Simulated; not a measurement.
Surface energy of the (110) surface of antifluorite Mg2Si in its 1x1 cell (cut with top plane 2 Mg + Si, bottom plane 2 Mg + Si), outermost plane spacing 2.25 Å in the ideal cut, worked from total energies, which count from the potentials' own zero.

The numbers are results of PBEsol, at the PBE geometry (plane waves to 420 eV, PAW), not measurements.

Slab: 18 atoms, Mg12Si6, 11.2 Å thick at the start; k 6x4x1, smearing 0.025 eV, dipole-corrected; single point; on the structure that PBE left under its start's symmetry; no spin, no spin-orbit, no U.

```csv
quantity,value
"slab, Mg12Si6",-26673.2638 eV
"bulk cell, Mg2Si, on the slab's in-plane mesh",-4446.0587 eV
area of one face,28.631 Å²
```

Problem. What surface energy follows, as the mean over the slab's two faces?

Solution. the slab holds N = 6 bulk cells, so E(slab) − N·E(bulk) = 3.088 eV. Divided by 2A = 57.26 Å² this is 53.9 meV/Å², and with 1 eV/Å² = 16.02 J/m², γ = 0.86 J/m².
